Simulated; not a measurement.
The reference is SrVO3 in the cubic perovskite structure (space group Pm-3m, No. 221; computed as ferromagnetic).

```xyz
5
Lattice="3.8407 0.0000 0.0000 0.0000 3.8407 0.0000 0.0000 0.0000 3.8407" Properties=species:S:1:pos:R:3 pbc="T T T"
Sr     0.0000     0.0000     0.0000
V      1.9203     1.9203     1.9203
O      0.0000     1.9203     1.9203
O      1.9203     1.9203     0.0000
O      1.9203     0.0000     1.9203
```

Level of theory: Kohn–Sham DFT with the r2SCAN functional, run with PAW and 500 eV plane waves, spin-orbit coupling left out.

Base values:

The volume per atom is 11.33 Å³ and the magnetic state is ferromagnetic. The largest site moment comes out as 0.82 μB.

Modification: a hydrostatic pressure of 7 GPa.

Problem. Predict the new volume per atom, magnetic state and largest site moment.

Solution. The volume per atom decreases by 0.37 Å³, from 11.33 Å³ to 10.96 Å³; the magnetic state is still ferromagnetic; the largest site moment is nearly the same (0.82 μB against 0.79 μB).

Real SrVO3 is a paramagnetic metal without ordered moments; the ferromagnetism here is r2SCAN's result, and other magnetic orders were not ruled out. Load acts through the strain it causes; cell and atoms are relaxed under it. No phonon test of stability was made. No other phases were tried under pressure. No Hubbard U is applied, and correlation can decide whether such a compound is a metal.
